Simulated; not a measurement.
ZrSiO4, pressure series

The reference is ZrSiO$_{4}$ (space group I4_1/amd, No. 141; a = 6.623 Å, c = 5.989 Å).

Cell and atoms are relaxed at each pressure.

All numbers come from r2SCAN, no spin-orbit coupling, earlier PAW set.

Two rows of this table had their results exchanged by mistake.

| pressure | volume per atom (Å³) | shortest distance (Å) | band gap |
|---|---|---|---|
| pressure −1 GPa | 11.00 | 1.625 | 5.22 eV |
| pressure 3 GPa | 10.80 | 1.619 | 5.33 eV |
| pressure 7 GPa | 10.63 | 1.613 | 5.43 eV |
| pressure 15 GPa | 8.50 | 1.519 | 6.61 eV |
| pressure 50 GPa | 9.37 | 1.561 | 6.19 eV |
| pressure 100 GPa | 10.33 | 1.601 | 5.62 eV |

Which two?

The rows for pressure 15 GPa and pressure 100 GPa: the volume has to fall steadily with pressure, so 10.33 Å³ belongs to pressure 15 GPa and 8.50 Å³ to pressure 100 GPa.

Load acts through the strain it causes; cell and atoms are relaxed under it. No phonon test of stability was made. No other phases were tried under pressure.
